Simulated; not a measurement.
**A computed series for ZnCu2SnS4: response to strain**

Start from ZnCu2SnS4 (space group I-4, No. 82).

```yaml
crystal:
  lattice:
    - [-2.68686, 2.68686, 5.37741]
    - [2.68686, -2.68686, 5.37741]
    - [2.68686, 2.68686, -5.37741]
  atoms:
    - { symbol: Cu, position: [0.00000, 0.00000, 0.00000] }
    - { symbol: Cu, position: [0.75000, 0.25000, 0.50000] }
    - { symbol: Zn, position: [0.25000, 0.75000, 0.50000] }
    - { symbol: Sn, position: [0.50000, 0.50000, 0.00000] }
    - { symbol: S, position: [0.37036, 0.89854, 0.00905] }
    - { symbol: S, position: [0.10146, 0.11050, 0.47182] }
    - { symbol: S, position: [0.88950, 0.36131, 0.99095] }
    - { symbol: S, position: [0.63869, 0.62964, 0.52818] }
```

Cartesian axes are those of the cell as printed.

Strains are applied to the cell and any free atomic positions relax.

Method: PBEsol/PAW, scalar-relativistic without spin-orbit coupling.

Notes on the quantities. energy relative to the base: free energy F.

```csv
uniaxial strain ε_zz (%),energy relative to the base (meV/atom)
-3,5.9
-2.25,3.3
-1.5,1.4
-0.75,?
0,0.0
```

**Question.** Fit ΔE = Aε² + Bε³ (ε in %) to the rows shown and predict the withheld row.

**Answer.** Least squares on the printed values gives A = 0.616 and B = -0.013 meV/atom (largest residual 0.0 meV/atom); this predicts 0.4 meV/atom, and the run gives 0.4 meV/atom, in agreement.

Whether these cells are dynamically stable was not tested. All final runs are without spin polarisation.
